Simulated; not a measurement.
A periodic model of amorphous Ge24Sb12Te30N3:

```yaml
crystal:
  lattice:
    - [12.78323, -0.08426, 0.20899]
    - [-0.08426, 12.81442, -0.10230]
    - [0.20899, -0.10230, 11.61496]
  atoms:
    - { symbol: Ge, position: [0.26796, 0.48347, 0.83118] }
    - { symbol: Ge, position: [0.87893, 0.45041, 0.23404] }
    - { symbol: Ge, position: [0.45138, 0.43211, 0.17748] }
    - { symbol: Ge, position: [0.60647, 0.00383, 0.38718] }
    - { symbol: Ge, position: [0.80860, 0.79053, 0.29362] }
    - { symbol: Ge, position: [0.88649, 0.82276, 0.54461] }
    - { symbol: Ge, position: [0.12753, 0.13209, 0.93403] }
    - { symbol: Ge, position: [0.74436, 0.24735, 0.21968] }
    - { symbol: Ge, position: [0.09059, 0.55290, 0.87393] }
    - { symbol: Ge, position: [0.92653, 0.74662, 0.04235] }
    - { symbol: Ge, position: [0.65281, 0.25294, 0.96669] }
    - { symbol: Ge, position: [0.78588, 0.43824, 0.61148] }
    - { symbol: Ge, position: [0.15546, 0.64068, 0.41870] }
    - { symbol: Ge, position: [0.00923, 0.35618, 0.83546] }
    - { symbol: Ge, position: [0.04212, 0.04434, 0.24745] }
    - { symbol: Ge, position: [0.65308, 0.91492, 0.68283] }
    - { symbol: Ge, position: [0.28930, 0.68637, 0.73696] }
    - { symbol: Ge, position: [0.66039, 0.45613, 0.08133] }
    - { symbol: Ge, position: [0.51226, 0.55664, 0.85036] }
    - { symbol: Ge, position: [0.99129, 0.60420, 0.69865] }
    - { symbol: Ge, position: [0.57112, 0.83466, 0.07934] }
    - { symbol: Ge, position: [0.13176, 0.32921, 0.10115] }
    - { symbol: Ge, position: [0.48358, 0.71314, 0.29593] }
    - { symbol: Ge, position: [0.90589, 0.21808, 0.03190] }
    - { symbol: Sb, position: [0.42977, 0.05096, 0.99339] }
    - { symbol: Sb, position: [0.04637, 0.46376, 0.52417] }
    - { symbol: Sb, position: [0.67562, 0.14974, 0.64558] }
    - { symbol: Sb, position: [0.21592, 0.18262, 0.41002] }
    - { symbol: Sb, position: [0.25527, 0.95619, 0.46908] }
    - { symbol: Sb, position: [0.26367, 0.84501, 0.09842] }
    - { symbol: Sb, position: [0.58431, 0.76730, 0.84199] }
    - { symbol: Sb, position: [0.34813, 0.17142, 0.80042] }
    - { symbol: Sb, position: [0.82529, 0.67471, 0.84127] }
    - { symbol: Sb, position: [0.40911, 0.45826, 0.51637] }
    - { symbol: Sb, position: [0.00346, 0.16997, 0.57596] }
    - { symbol: Sb, position: [0.86540, 0.18459, 0.77776] }
    - { symbol: Te, position: [0.10763, 0.84384, 0.28462] }
    - { symbol: Te, position: [0.64382, 0.04419, 0.90749] }
    - { symbol: Te, position: [0.62126, 0.57188, 0.63516] }
    - { symbol: Te, position: [0.41475, 0.94097, 0.28646] }
    - { symbol: Te, position: [0.68589, 0.29612, 0.46304] }
    - { symbol: Te, position: [0.80163, 0.44816, 0.89345] }
    - { symbol: Te, position: [0.02264, 0.56205, 0.10611] }
    - { symbol: Te, position: [0.72703, 0.96629, 0.18349] }
    - { symbol: Te, position: [0.20120, 0.35210, 0.66578] }
    - { symbol: Te, position: [0.38772, 0.86962, 0.80695] }
    - { symbol: Te, position: [0.96807, 0.27141, 0.28489] }
    - { symbol: Te, position: [0.70175, 0.67136, 0.12922] }
    - { symbol: Te, position: [0.23325, 0.13702, 0.16146] }
    - { symbol: Te, position: [0.63784, 0.80649, 0.46600] }
    - { symbol: Te, position: [0.44063, 0.03651, 0.60413] }
    - { symbol: Te, position: [0.26790, 0.41770, 0.32760] }
    - { symbol: Te, position: [0.35439, 0.64528, 0.11472] }
    - { symbol: Te, position: [0.43348, 0.21914, 0.44946] }
    - { symbol: Te, position: [0.08884, 0.77372, 0.60645] }
    - { symbol: Te, position: [0.33304, 0.35182, 0.97959] }
    - { symbol: Te, position: [0.35398, 0.68841, 0.49835] }
    - { symbol: Te, position: [0.85846, 0.57226, 0.42322] }
    - { symbol: Te, position: [0.12282, 0.03562, 0.70998] }
    - { symbol: Te, position: [0.85394, 0.90831, 0.75883] }
    - { symbol: Te, position: [0.51565, 0.22124, 0.16394] }
    - { symbol: Te, position: [0.57214, 0.51333, 0.34968] }
    - { symbol: Te, position: [0.53961, 0.30115, 0.77454] }
    - { symbol: Te, position: [0.12334, 0.77113, 0.91564] }
    - { symbol: Te, position: [0.96468, 0.00975, 0.02941] }
    - { symbol: Te, position: [0.87870, 0.01948, 0.44899] }
    - { symbol: N, position: [0.37531, 0.57782, 0.79082] }
    - { symbol: N, position: [0.04854, 0.26603, 0.96809] }
    - { symbol: N, position: [0.75431, 0.39459, 0.18346] }
```

The numbers are results of PBE-D3(BJ), scalar-relativistic without spin-orbit coupling, PAW (unnamed code default set, large-core Te) (plane waves to 420 eV), not measurements. Neutral PBE cell, which sets geometry, pressure and energy: sampling: a 2×2×2 Γ-centred mesh; Fermi-Dirac width 0.05 eV; collinear spin, started from a total moment of 1 μB. The cell has an odd number of electrons, so the level spacing at the Fermi energy parts defect or band states and needn't be the band gap.

It comes from a melt-quench run on a machine-learned potential (CHGNet), relaxed afterwards by DFT. N atoms were pushed apart under 1.9 Å during the dynamics, to hinder bonds among them. The hot cell started wider than the set density and was brought back towards it in steps. It is the lowest in DFT energy of 3 quenches. It is a model cell: composition and starting density were chosen by hand, and all elements were melted together. The geometry includes D3(BJ) dispersion. Its density started from a set value of 5.60 and ended at 6.18 g/cm³. The simulated quench (nominally 100 K/ps over its main leg) is rapid and tends to freeze in more defects than a deposited or slowly cooled glass has. A cell of this size samples the disorder only roughly. Volume and shape were free in the relaxation.

Question: Give the pressure and the spacing of the highest filled and lowest empty levels.

Answer: 
Pressure on a 2×2×2 Γ-centred mesh: 0.14 GPa
Largest force and stress component on that mesh (the relaxation ran on one k-point at (1/4, 1/4, 1/4)): 0.24 eV/Å and 0.2 GPa
Level spacing at the Fermi energy on a 2×2×2 Γ-centred mesh (PBE): within the smearing (under twice its width)
Net moment: 0.00 μB

With an odd number of electrons and no net moment, the levels at the Fermi energy are partly filled.
